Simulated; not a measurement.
The slab is C(111) 1x1 surface, 12 top atoms, 3 bilayers, bottom bilayer H-capped and fixed, every top atom capped by H; cell 7.5 x 8.7 Å; about 5 Å thick over the host's atoms, 36 atoms held. Calculation: PBE-D3(BJ) (plane waves to 420 eV, PAW). Sampling: 2x1x1 k points. The slab states were run without spin polarisation. No Hubbard U. A thicker slab, a larger cell or a denser mesh can move such energies by a tenth of an eV or more. Energies are static: no zero-point or thermal part. Each state was relaxed from one prepared geometry.

One MoF6 a cell is brought to C(111):H. Relaxed result near the molecule:

```
atom    x (Å)  y (Å)   z (Å)
------  -----  -----  ------
H(15)   1.259  2.181   7.818
H(30)   0.003  4.354   7.818
H(31)   1.261  6.530   7.818
H(47)   3.771  2.180   7.818
H(62)   2.515  4.355   7.811
H(63)   3.770  6.530   7.817
H(94)   5.028  4.354   7.818
Mo(a0)  2.562  4.348  11.069
F(a1)   3.844  3.542   9.958
F(a2)   1.267  5.165  12.107
F(a3)   2.612  5.858   9.951
F(a4)   2.508  2.822  12.116
F(a5)   3.917  5.068  12.103
F(a6)   1.225  3.632   9.961
```

Q: What is the adsorption energy against the free MoF6 and the slab before, and how much of it is dispersion?

A: -0.69 eV (negative: bound); the D3 term gives -0.33 eV of it. Its closest contacts to the rest of the cell: F(a3)...H(63) 2.52 Å, F(a1)...H(47) 2.54 Å, F(a6)...H(30) 2.57 Å.
